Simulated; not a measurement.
A structure of (PbTe)1/(NaI)11 rock salt (110) superlattice on PbTe off equilibrium:

```yaml
crystal:
  lattice:
    - [4.64529, 0.00000, 0.00000]
    - [0.00000, 6.56870, 0.00000]
    - [0.00000, 0.00000, 27.67310]
  atoms:
    - { symbol: Pb, position: [0.00000, 0.00000, 0.00000] }
    - { symbol: Te, position: [0.00000, 0.50000, 0.00000] }
    - { symbol: Na, position: [0.50000, 0.50000, 0.08361] }
    - { symbol: I, position: [0.50000, 0.00000, 0.08361] }
    - { symbol: Na, position: [0.00000, 0.00000, 0.16688] }
    - { symbol: I, position: [0.00000, 0.50000, 0.16688] }
    - { symbol: Na, position: [0.50000, 0.50000, 0.25016] }
    - { symbol: I, position: [0.50000, 0.00000, 0.25016] }
    - { symbol: Na, position: [0.00000, 0.00000, 0.33344] }
    - { symbol: I, position: [0.00000, 0.50000, 0.33344] }
    - { symbol: Na, position: [0.50000, 0.50000, 0.41672] }
    - { symbol: I, position: [0.50000, 0.00000, 0.41672] }
    - { symbol: Na, position: [0.00000, 0.00000, 0.50000] }
    - { symbol: I, position: [0.00000, 0.50000, 0.50000] }
    - { symbol: Na, position: [0.50000, 0.50000, 0.58328] }
    - { symbol: I, position: [0.50000, 0.00000, 0.58328] }
    - { symbol: Na, position: [0.00000, 0.00000, 0.66656] }
    - { symbol: I, position: [0.00000, 0.50000, 0.66656] }
    - { symbol: Na, position: [0.50000, 0.50000, 0.74984] }
    - { symbol: I, position: [0.50000, 0.00000, 0.74984] }
    - { symbol: Na, position: [0.00000, 0.00000, 0.83312] }
    - { symbol: I, position: [0.00000, 0.50000, 0.83312] }
    - { symbol: Na, position: [0.50000, 0.50000, 0.91639] }
    - { symbol: I, position: [0.50000, 0.00000, 0.91639] }
```

Computed with PBE (plane waves to 420 eV, PAW). Spin–orbit coupling is left out. Its k-point mesh 7×5×1, Fermi–Dirac width 0.01 eV.

Task: What forces act on the atoms (eV/Å, in the order given), and what is the pressure?

Result: 
```json
[
 {"atom": "Pb1", "Fx": "0.000", "Fy": "0.000", "Fz": "0.000"},
 {"atom": "Te2", "Fx": "0.000", "Fy": "0.000", "Fz": "0.000"},
 {"atom": "Na3", "Fx": "0.000", "Fy": "0.000", "Fz": "-0.296"},
 {"atom": "I4", "Fx": "0.000", "Fy": "0.000", "Fz": "0.223"},
 {"atom": "Na5", "Fx": "0.000", "Fy": "0.000", "Fz": "0.100"},
 {"atom": "I6", "Fx": "0.000", "Fy": "0.000", "Fz": "0.093"},
 {"atom": "Na7", "Fx": "0.000", "Fy": "0.000", "Fz": "-0.015"},
 {"atom": "I8", "Fx": "0.000", "Fy": "0.000", "Fz": "-0.029"},
 {"atom": "Na9", "Fx": "0.000", "Fy": "0.000", "Fz": "0.005"},
 {"atom": "I10", "Fx": "0.000", "Fy": "0.000", "Fz": "0.008"},
 {"atom": "Na11", "Fx": "0.000", "Fy": "0.000", "Fz": "-0.001"},
 {"atom": "I12", "Fx": "0.000", "Fy": "0.000", "Fz": "-0.002"},
 {"atom": "Na13", "Fx": "0.000", "Fy": "0.000", "Fz": "0.000"},
 {"atom": "I14", "Fx": "0.000", "Fy": "0.000", "Fz": "0.000"},
 {"atom": "Na15", "Fx": "0.000", "Fy": "0.000", "Fz": "0.001"},
 {"atom": "I16", "Fx": "0.000", "Fy": "0.000", "Fz": "0.002"},
 {"atom": "Na17", "Fx": "0.000", "Fy": "0.000", "Fz": "-0.005"},
 {"atom": "I18", "Fx": "0.000", "Fy": "0.000", "Fz": "-0.008"},
 {"atom": "Na19", "Fx": "0.000", "Fy": "0.000", "Fz": "0.015"},
 {"atom": "I20", "Fx": "0.000", "Fy": "0.000", "Fz": "0.029"},
 {"atom": "Na21", "Fx": "0.000", "Fy": "0.000", "Fz": "-0.100"},
 {"atom": "I22", "Fx": "0.000", "Fy": "0.000", "Fz": "-0.093"},
 {"atom": "Na23", "Fx": "0.000", "Fy": "0.000", "Fz": "0.296"},
 {"atom": "I24", "Fx": "0.000", "Fy": "0.000", "Fz": "-0.223"}
]
```

Pressure: -0.09 GPa.
